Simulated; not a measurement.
**Li, response to strain**

Start from Li in the bcc (W type) structure (space group Im-3m, No. 229; a = 3.434 Å; relaxed with 0.1 eV smearing).

Strains are applied to the cell and any free atomic positions relax.

Method: PBEsol/PAW, no SOC.

```csv
isotropic strain (%),pressure (GPa)
-3,1.5
-1.5,0.7
-1,?
-0.5,0.2
0,0.0
1,-0.4
1.5,-0.6
2.5,-0.9
3,-1.0
```

Problem. Fit P = P₀ − Bδ + Cδ² with δ = (1 + ε)³ − 1 to the rows shown and predict the withheld row.

Solution. Least squares on the printed values gives P₀ = 0.0 GPa, B = 14.2 GPa, C = 36.3 GPa (largest residual 0.0 GPa); this predicts 0.4 GPa, and the run gives 0.4 GPa, in agreement.

Whether these cells are dynamically stable was not tested.
